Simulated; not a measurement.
Start of a relaxation of (InP)6/(AlAs)6 wurtzite (0001) superlattice on AlAs (InP and AlAs held in this type, which need not be the stable form):

```xyz
24
Lattice="4.0421 0.0000 0.0000 -2.0210 3.5006 0.0000 0.0000 0.0000 41.1825" Properties=species:S:1:pos:R:3 pbc="T T T"
In     0.0000     2.3337     0.0000
P      0.0000     2.3337     2.6643
In     2.0210     1.1668     3.5429
P      2.0210     1.1668     6.2072
In     0.0000     2.3337     7.0858
P      0.0000     2.3337     9.7501
In     2.0210     1.1668    10.6287
P      2.0210     1.1668    13.2930
In     0.0000     2.3337    14.1716
P      0.0000     2.3337    16.8359
In     2.0210     1.1668    17.7145
P      2.0210     1.1668    20.3788
Al     0.0000     2.3337    21.2299
As     0.0000     2.3337    23.7272
Al     2.0210     1.1668    24.5508
As     2.0210     1.1668    27.0480
Al     0.0000     2.3337    27.8716
As     0.0000     2.3337    30.3689
Al     2.0210     1.1668    31.1925
As     2.0210     1.1668    33.6897
Al     0.0000     2.3337    34.5133
As     0.0000     2.3337    37.0106
Al     2.0210     1.1668    37.8342
As     2.0210     1.1668    40.3314
```

All values below come from PBE (plane waves to 420 eV, PAW). Scalar-relativistic, without spin–orbit coupling. Its k-point mesh 9×9×1, Fermi–Dirac width 0.01 eV.

Held fixed: cell quantities a, b, angles; free forces relaxed under 0.02 eV/Å.

**Question.** What does it relax into, and how much energy is released?

**Answer.** The energy falls by 0.389 eV, and the end has space group P3m1, which the start had and the run cannot lower.

```xyz
24
Lattice="4.0421 0.0000 0.0000 -2.0210 3.5006 0.0000 0.0000 0.0000 41.1050" Properties=species:S:1:pos:R:3 pbc="T T T"
In     0.0000     2.3337     0.1550
P      0.0000     2.3337     2.7175
In     2.0210     1.1669     3.6738
P      2.0210     1.1669     6.2437
In     0.0000     2.3337     7.2010
P      0.0000     2.3337     9.7708
In     2.0210     1.1669    10.7282
P      2.0210     1.1669    13.2977
In     0.0000     2.3337    14.2548
P      0.0000     2.3337    16.8242
In     2.0210     1.1669    17.7850
P      2.0210     1.1669    20.3732
Al     0.0000     2.3337    21.0932
As     0.0000     2.3337    23.5836
Al     2.0210     1.1669    24.4177
As     2.0210     1.1669    26.9051
Al     0.0000     2.3337    27.7387
As     0.0000     2.3337    30.2260
Al     2.0210     1.1669    31.0600
As     2.0210     1.1669    33.5473
Al     0.0000     2.3337    34.3821
As     0.0000     2.3337    36.8700
Al     2.0210     1.1669    37.6989
As     2.0210     1.1669    40.1678
```
